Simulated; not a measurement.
Take SrCl$_{2}$ in the fluorite structure (space group Fm-3m, No. 225; a = 7.0410 Å) as the base. Axes: x, y, z lie along the cube axes.

Level of theory: PBE (PAW, spin-orbit coupling left out).

Strains are applied to the cell and any free atomic positions relax.

One change was made to it. Results:

```tsv
quantity	base	after
shortest interatomic distance	3.049 Å	3.054 Å
band gap	5.24 eV	5.21 eV
pressure (mean of the normal stresses, compression positive)	0.00 GPa	-0.16 GPa
energy relative to the base (free energy F)	0 meV/atom	+0.1 meV/atom
```

**Question.** Name the change that was made.
A) uniaxial strain ε_zz = +2.50 %
B) uniaxial strain ε_zz = +1.50 %
C) uniaxial strain ε_zz = −2.00 %
D) uniaxial strain ε_zz = −1.00 %
E) uniaxial strain ε_zz = +0.50 %

**Answer.** E, uniaxial strain ε_zz = +0.50 %. For comparison, the pressure in the other runs: uniaxial strain ε_zz = +2.50 % gives -0.78 GPa; uniaxial strain ε_zz = −2.00 % gives 0.72 GPa; uniaxial strain ε_zz = +1.50 % gives -0.48 GPa; uniaxial strain ε_zz = −1.00 % gives 0.35 GPa.

Whether these cells are dynamically stable was not tested.
